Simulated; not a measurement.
Input for TaSe2 on TiS2 (TiS2 octahedral (1T); TaSe2 trigonal-prismatic (1H); facing Se atop S, which symmetry holds and which is mostly a maximum against sliding; layers strained to one cell):

Input:
```yaml
crystal:
  lattice:
    - [3.371984317, 0.0, 0.0]
    - [-1.685992159, 2.92022408, 0.0]
    - [0.0, 0.0, 27.32]
  atoms:
    - { symbol: S, position: [0.666666667, 0.333333333, 0.325170862] }
    - { symbol: Ti, position: [0.0, 0.0, 0.377454345] }
    - { symbol: S, position: [0.333333333, 0.666666667, 0.429608833] }
    - { symbol: Se, position: [0.333333333, 0.666666667, 0.551290247] }
    - { symbol: Ta, position: [0.666666667, 0.333333333, 0.613205508] }
    - { symbol: Se, position: [0.333333333, 0.666666667, 0.675817805] }
  symmetry: { detect: true }
basis:
  ecutwfc: 500
  ecutrho_ratio: 4
  xc_grid: 4
kpoints:
  mp_grid: { grid: [15, 15, 1] }
hamiltonian:
  xc: r2scan
  dispersion: none
  pseudopotentials: { kind: paw }
scf:
  n_extra_bands: 17
  occupations: { method: fermi_dirac, width: 0.05 }
  convergence: { dr2_threshold: 0.000000001 }
output:
  eigenvalues: true
efield:
  axis: 3
  dipole_correction: true
```

The numbers are results of r2SCAN (plane waves to 500 eV, PAW), not measurements. Spin–orbit coupling is left out; the runs are not spin-polarised. Its k-point mesh 15×15×1, Fermi–Dirac width 0.05 eV. A dipole correction is on.

**Question.** What does the end of the output print (band table and long remarks left out, numbers rounded to eight decimals)?

**Answer.** 
```
SCF converged after 20 iterations
an eigenvalue changed by more than its tolerance at an iteration that met the thresholds in force, so the SCF went on 2 times, its first undamped step at …
Free energy (F): -25223.657609 eV
Harris-Foulkes:  -25223.657609 eV  (|F-HF|=7.28e-10)
Internal energy: -25223.634338 eV  (E = F + TS)
E sigma→0 (E₀):  -25223.645973 eV
Entropy (-TS):   -0.023271 eV (-3.879 meV/atom)
Fermi energy:    1.285641 eV
Dipole field:    D = 0.012796 V/Å  (p = 0.019023 e·Å, saw-weighted, corrected)
Work function:   Φ+ = 5.5048 eV   Φ− = 5.8544 eV
Levels:          The Fermi level and band energies are counted from a zero that moves with the ramp; work functions are not
--- Per-component energies (eV) ---
  E_band       = -1741.490447
  E_kinetic    = 1093.357850
  E_local      = -74468.217385  (includes V_loc(G=0)·N_el)
  E_nonlocal   = -1114.836684
  E_hartree    = 36681.215655
  E_xc         = -680.240388
  E_vxc        = -759.069642  (∫ρ·V_xc dr)
  E_paw        = -14547.011515  (= ΣΔE_a)
  E_vpaw       = 105.888031  (= ΣTr[D̂ρ^β])
  E_aug_tail   = -0.000239  (compensation charges beyond the density's cutoff)
  E_vtau       = 39.701013  (kinetic-family band-sum trace: ∫τ·v_τ [+ j·A + Jᵃ·Aᵃ] dr)
  E_efield     = 0.000122  (sawtooth field / dipole correction)
  E_vefield    = -0.744162  (∫n·V_field dr)
  E_ewald      = 27816.857059
  E_core_change = -4.758811  (= ΣΔE_core)
  E_smearing   = -0.023271  (= −TS)
  E_closure    = 0.000000  (closes the sum)
  Σ components = -25223.657609   (vs F -25223.657609, Δ=0.00e0)
```

Cost: very roughly 120 core-seconds.
